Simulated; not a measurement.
# Several settings converged on FeNi (R3m, 2 atoms in the cell)

```yaml
crystal:
  lattice:
    - [1.25164, 0.72264, 4.11099]
    - [-1.25164, 0.72264, 4.11099]
    - [0.00000, -1.44527, 4.11099]
  atoms:
    - { symbol: Fe, position: [0.00405, 0.00405, 0.00405], spin: 4.0 }
    - { symbol: Ni, position: [0.50000, 0.50000, 0.50000], spin: 2.0 }
```
(The spins are starting values, not results.)

Base method: PBEsol, default PAW files made with PBE (plane waves).

Base settings: basis.ecutwfc = 420 eV; kpoints.mp_grid.grid = 13 13 13; hamiltonian.xc = pbesol; hamiltonian.pseudopotentials = {kind: paw} (the program's default PAW files); magnetization.spin_polarized = true; scf.occupations.method = fermi_dirac; scf.occupations.width = 0.1 eV.

The count of work is k-points × plane waves × bands × iterations; it is no time. 

**The k-point mesh**

The second cell is the first with its lattice scaled by 0.98.

Only quantities that move along the ladder and can be compared are tabulated.

The magnetic state is not the same in all runs (site moments differ, or a search went on to a lower state), so steps between rows are not convergence errors alone.

| kpoints.mp_grid.grid | free energy less the last step's (meV/atom) | energy of the compressed cell less the first (meV/atom) | pressure (GPa) | largest difference of a force vector from the last step's (eV/Å) | net moment (μB/atom) | count of work / last |
|---|---|---|---|---|---|---|
| 3 3 3 | -17.00 | 28.69 | -0.10 | 0.017 | 1.885 | 0.010 |
| 5 5 5 | 34.65 | -4.61 | -5.31 | 0.020 | 1.604 | 0.035 |
| 7 7 7 | 4.99 | -8.65 | -7.55 | 0.001 | 1.521 | 0.070 |
| 9 9 9 | -2.01 | -5.77 | -7.15 | 0.000 | 1.548 | 0.16 |
| 13 13 13 | -0.28 | -2.43 | -6.20 | 0.001 | 1.594 | 0.37 |
| 18 18 18 | 0.00 | -3.41 | -6.39 | 0.000 | 1.584 | 1.0 |

Coarsest kpoints.mp_grid.grid that holds the forces within 0.005 eV/Å of the last step, with all finer ones: 7 7 7, at 0.070 of the last step's count of work; the step before is off by 0.020 eV/Å.

Coarsest kpoints.mp_grid.grid that holds the energy of the compressed cell less the first within 2 meV/atom of the last step, with all finer ones: 13 13 13, at 0.37 of the last step's count of work; the step before is off by 2.4 meV/atom.

Coarsest kpoints.mp_grid.grid that holds the pressure within 1 GPa of the last step, with all finer ones: 9 9 9, at 0.16 of the last step's count of work; the step before is off by 1.2 GPa.

**The k-point mesh at a smearing width of 0.05 eV**

In this ladder: scf.occupations.width = 0.05 eV.

The second cell is the first with its lattice scaled by 0.98.

Only quantities that move along the ladder and can be compared are tabulated.

| kpoints.mp_grid.grid | free energy less the last step's (meV/atom) | energy of the compressed cell less the first (meV/atom) | pressure (GPa) | largest difference of a force vector from the last step's (eV/Å) | net moment (μB/atom) | count of work / last |
|---|---|---|---|---|---|---|
| 5 5 5 | 42.42 | -6.87 | -6.24 | 0.024 | 1.566 | 0.024 |
| 8 8 8 | -1.77 | 2.43 | -5.60 | 0.003 | 1.637 | 0.089 |
| 11 11 11 | -3.02 | -2.56 | -6.55 | 0.001 | 1.590 | 0.17 |
| 17 17 17 | 0.53 | -4.18 | -6.60 | 0.001 | 1.584 | 0.63 |
| 20 20 20 | 0.00 | -3.09 | -6.33 | 0.000 | 1.598 | 1.0 |

Coarsest kpoints.mp_grid.grid that holds the pressure within 0.5 GPa: not settled: the last two steps still differ by 0.27 GPa, over half the tolerance, so the ladder does not show it.

Coarsest kpoints.mp_grid.grid that holds the net moment within 0.02 μB/atom: not settled: the last two steps still differ by 0.014 μB/atom, over half the tolerance, so the ladder does not show it.

Coarsest kpoints.mp_grid.grid that holds the free energy within 5 meV/atom of the last step, with all finer ones: 8 8 8, at 0.089 of the last step's count of work; the step before is off by 42 meV/atom.

**The SCF threshold**

The mesh stays at the base's, so the ladder's end is converged at best in this setting alone.

Only quantities that move along the ladder and can be compared are tabulated.

```csv
scf.convergence.dr2_threshold,pressure (GPa),count of work / last
0.1 eV,-6.31,0.42
0.001 eV,-6.31,0.42
1e-05 eV,-6.20,0.58
1e-12 eV,-6.20,1.0
```

Coarsest scf.convergence.dr2_threshold that holds the pressure within 0.05 GPa of the last step, with all finer ones: 1e-05 eV; the step before is off by 0.12 GPa.

On the base run: the starting cell comes from a database of computed structures (which also holds hypothetical and non-ambient phases and stackings), without a prior relaxation at this level. Its lattice was rescaled by up to half a per cent. One atom was moved a little off its site on purpose. The magnetic order is the one reached from the typed start; others were not searched systematically. In the base run, with a pressure of about -6 GPa the cell is away from its equilibrium volume at this level. The program's pressure includes its estimate of the finite-basis (Pulay) stress.

Keys are those of the program.
